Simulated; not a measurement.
Partial pair distribution functions of a relaxed model of amorphous Si96, broadened by 0.06 Å; density 2.27 g/cm³. These are PBE, scalar-relativistic without spin-orbit coupling (plane waves to 420 eV, PAW) values and carry that method's errors.

The cell was made by melting and quenching with the CHGNet potential and then relaxed with DFT. The hot cell started wider than the set density and was brought back towards it in steps. It is the lowest in DFT energy of 4 quenches. It is a model cell: composition and starting density were chosen by hand, and all elements were melted together. No dispersion term was used. Its density started from a set value of 2.21 and ended at 2.27 g/cm³. The simulated quench (nominally 120 K/ps over its main leg) is rapid and tends to freeze in more defects than a deposited or slowly cooled glass has. A cell of this size samples the disorder only roughly. Volume and shape were free in the relaxation.

| r (Å) | g Si-Si |
|---|---|
| 2.10 | 0.00 |
| 2.20 | 0.34 |
| 2.30 | 3.62 |
| 2.40 | 5.55 |
| 2.50 | 1.70 |
| 2.60 | 0.31 |
| 2.70 | 0.08 |
| 2.80 | 0.03 |
| 2.90 | 0.08 |
| 3.00 | 0.14 |
| 3.10 | 0.21 |
| 3.20 | 0.27 |
| 3.30 | 0.49 |
| 3.40 | 1.01 |
| 3.50 | 1.42 |
| 3.60 | 1.59 |
| 3.70 | 1.63 |
| 3.80 | 1.65 |
| 3.90 | 1.52 |
| 4.00 | 1.41 |
| 4.10 | 1.63 |
| 4.20 | 1.39 |
| 4.30 | 1.09 |
| 4.40 | 0.96 |
| 4.50 | 0.83 |
| 4.60 | 0.69 |
| 4.70 | 0.64 |
| 4.80 | 0.78 |
| 4.90 | 0.70 |
| 5.00 | 0.64 |
| 5.10 | 0.71 |
| 5.20 | 0.83 |
| 5.30 | 0.91 |
| 5.40 | 0.98 |
| 5.50 | 1.11 |
| 5.60 | 1.21 |
| 5.70 | 1.24 |
| 5.80 | 1.15 |
| 5.90 | 1.18 |
| 6.00 | 1.12 |

Within 2.72 Å each Si has 4.04 Si neighbours on average.
